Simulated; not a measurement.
Consider HgS in the zinc blende structure (space group F-43m, No. 216).

```yaml
crystal:
  lattice:
    - [0.00000, 2.99578, 2.99578]
    - [2.99578, 0.00000, 2.99578]
    - [2.99578, 2.99578, 0.00000]
  atoms:
    - { symbol: S, position: [0.75000, 0.75000, 0.75000] }
    - { symbol: Hg, position: [0.00000, 0.00000, 0.00000] }
```

Cartesian axes are those of the cell as printed.

Level of theory: PBE/PAW, without spin-orbit coupling.

For the base:

```
Quantity            Value
---------------  --------
Volume per atom  26.89 Å³
Pressure          0.0 GPa
```

It is then changed as follows: biaxial strain +2.07 %, plane normal [001], relaxed out of plane (Cartesian); in-plane vectors clamped, the third vector and the atoms free.

Task: What happens to the volume per atom?

Result: The volume per atom grows by 0.26 Å³ (26.89 Å³ → 27.15 Å³).

Task: What does the calculation give for the energy relative to the base after the change?

Result: The energy increases by 2.8 meV/atom.

Task: Estimate the effect on the pressure.

Result: The pressure (mean of the normal stresses, compression positive) goes from zero to -0.5 GPa.

No phonon test of stability was made. All final runs are without spin polarisation. Gaps under 0.05 eV, about the width of the smearing, are given as zero.
